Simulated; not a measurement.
Adsorption energy and surface dipole of Cl on the 1x1 (100) surface of monoclinic HfO2 (cut with top plane 2 O), one in a 1x1 cell, started at the site 'bridge O-O (span 5.2 Å)', worked from the runs' numbers; total energies count from the potentials' own zero.

Host crystal: monoclinic HfO2, with a band gap (PBE, scalar-relativistic without spin-orbit coupling).

Level of theory: PBE (plane waves to 420 eV, PAW).

Slab: 25 atoms, 9.3 Å thick at the start under the adsorbate (thin: gaps and levels are the slab's own); k 4x4x1, smearing 0.01 eV, dipole-corrected; 12 atoms held, the rest relaxed; no symmetry held; spin-polarised, ending with about 1.0 μB a cell; orders that need a larger cell were not tried, no spin-orbit, no U, no dispersion correction. At the end it is bonded to Hf. In PBE it is, or lies within 0.03 eV of, the lowest of the starts that converged.

```
quantity                                                             value
----------------------------------------------------------  --------------
slab with the adsorbate                                     -135967.371 eV
clean slab, same cell and mesh                              -134887.913 eV
reference, ½ Cl2(g)                                           -1079.444 eV
area of the cell                                                  27.90 Å²
change of the step from the bottom to the top vacuum level        0.359 eV
```

Q: What is the adsorption energy against this reference?

A: E(slab + adsorbate) − E(slab) − E(reference) = -0.01 eV, so in this state the adsorbate is about as stable as in the reference (too close to zero for a thin slab to settle the sign), at a coverage of 3.58 a nm².

Q: What dipole does adsorption add to the slab along the outward normal (Helmholtz relation, ε₀ = 0.005526 e/(V·Å))?

A: p = −ε₀·A·ΔV = -0.055 e·Å = -0.27 D; its negative end points to the vacuum, which raises the vacuum level.
